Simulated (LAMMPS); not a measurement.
Symmetric tilt boundaries about [1-10] in Ta (bcc) at 0 K, each the lowest of many starting structures.

Level of theory: classical force field (static), pair style eam/alloy, file CuTa.eam.alloy (LAMMPS).

```json
[
 {"rotation (°)": "16.1", "energy": "1.19 J/m²", "Σ": "51", "excess volume": "0.07 Å", "plane": "(1 1 10)"},
 {"rotation (°)": "20.1", "energy": "1.29 J/m²", "Σ": "33", "excess volume": "0.11 Å", "plane": "(118)"},
 {"rotation (°)": "22.8", "energy": "1.36 J/m²", "Σ": "51", "excess volume": "0.12 Å", "plane": "(117)"},
 {"rotation (°)": "26.5", "energy": "1.38 J/m²", "Σ": "19", "excess volume": "0.16 Å", "plane": "(116)"},
 {"rotation (°)": "31.6", "energy": "1.45 J/m²", "Σ": "27", "excess volume": "0.19 Å", "plane": "(115)"},
 {"rotation (°)": "33.7", "energy": "1.47 J/m²", "Σ": "107", "excess volume": "0.17 Å", "plane": "(3 3 14)"},
 {"rotation (°)": "38.9", "energy": "1.42 J/m²", "Σ": "9", "excess volume": "0.19 Å", "plane": "(114)"},
 {"rotation (°)": "50.5", "energy": "1.35 J/m²", "Σ": "11", "excess volume": "0.19 Å", "plane": "(113)"},
 {"rotation (°)": "55.9", "energy": "1.24 J/m²", "Σ": "41", "excess volume": "0.16 Å", "plane": "(338)"},
 {"rotation (°)": "59", "energy": "1.14 J/m²", "Σ": "33", "excess volume": "0.14 Å", "plane": "(225)"},
 {"rotation (°)": "70.5", "energy": "0.272 J/m²", "Σ": "3", "excess volume": "0.01 Å", "plane": "(112)"},
 {"rotation (°)": "83", "energy": "1.08 J/m²", "Σ": "57", "excess volume": "0.02 Å", "plane": "(558)"},
 {"rotation (°)": "86.6", "energy": "1.18 J/m²", "Σ": "17", "excess volume": "0.02 Å", "plane": "(223)"},
 {"rotation (°)": "89.4", "energy": "1.25 J/m²", "Σ": "99", "excess volume": "0.03 Å", "plane": "(7 7 10)"},
 {"rotation (°)": "97.1", "energy": "1.39 J/m²", "Σ": "57", "excess volume": "0.03 Å", "plane": "(445)"},
 {"rotation (°)": "99.4", "energy": "1.41 J/m²", "Σ": "43", "excess volume": "0.04 Å", "plane": "(556)"},
 {"rotation (°)": "102", "energy": "1.45 J/m²", "Σ": "81", "excess volume": "0.04 Å", "plane": "(778)"},
 {"rotation (°)": "109", "energy": "1.45 J/m²", "Σ": "3", "excess volume": "0.03 Å", "plane": "(111)"},
 {"rotation (°)": "116", "energy": "1.48 J/m²", "Σ": "113", "excess volume": "0.04 Å", "plane": "(998)"},
 {"rotation (°)": "121", "energy": "1.42 J/m²", "Σ": "33", "excess volume": "0.04 Å", "plane": "(554)"},
 {"rotation (°)": "130", "energy": "1.16 J/m²", "Σ": "11", "excess volume": "0.04 Å", "plane": "(332)"},
 {"rotation (°)": "136", "energy": "1.41 J/m²", "Σ": "57", "excess volume": "0.07 Å", "plane": "(774)"},
 {"rotation (°)": "141", "energy": "1.42 J/m²", "Σ": "9", "excess volume": "0.10 Å", "plane": "(221)"},
 {"rotation (°)": "145", "energy": "1.43 J/m²", "Σ": "89", "excess volume": "0.07 Å", "plane": "(994)"},
 {"rotation (°)": "148", "energy": "1.36 J/m²", "Σ": "27", "excess volume": "0.05 Å", "plane": "(552)"},
 {"rotation (°)": "153", "energy": "1.48 J/m²", "Σ": "19", "excess volume": "0.09 Å", "plane": "(331)"}
]
```

Caution (rows 97.1; 141; 145; 148; perhaps others): the lowest energy was reached by under three starts, so a lower structure may have been missed.
